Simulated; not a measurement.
Consider LiNbO$_{3}$ (space group R-3c, No. 167).

```xyz
10
Lattice="2.5912 1.4960 4.5492 -2.5912 1.4960 4.5492 0.0000 -2.9920 4.5492" Properties=species:S:1:pos:R:3 pbc="T T T"
Li     0.0000     0.0000    10.2357
Li     0.0000     0.0000     3.4119
Nb     0.0000     0.0000     0.0000
Nb     0.0000     0.0000     6.8238
O     -0.6240     1.4960     7.9611
O      0.6240    -1.4960     5.6865
O     -0.9836    -1.2884     7.9611
O      0.9836     1.2884     5.6865
O      1.6076    -0.2076     7.9611
O     -1.6076     0.2076     5.6865
```

All numbers come from PBEsol/PAW, no SOC.

One change was made to it. Results:

```tsv
quantity	base	after
volume per atom	10.58 Å³	10.48 Å³
smallest direct gap	2.65 eV	2.67 eV
c/a ratio	2.633	2.634
```

Question: Which of these changes matches the shifts?
(A) pressure 1.5 GPa
(B) pressure 3 GPa
(C) pressure 10 GPa
(D) pressure 7.5 GPa

Answer: A, pressure 1.5 GPa. For comparison, the volume per atom in the other runs: pressure 10 GPa gives 9.99 Å³; pressure 3 GPa gives 10.38 Å³; pressure 7.5 GPa gives 10.12 Å³.

Load acts through the strain it causes; cell and atoms are relaxed under it. No phonon test of stability was made. No other phases were tried under pressure.
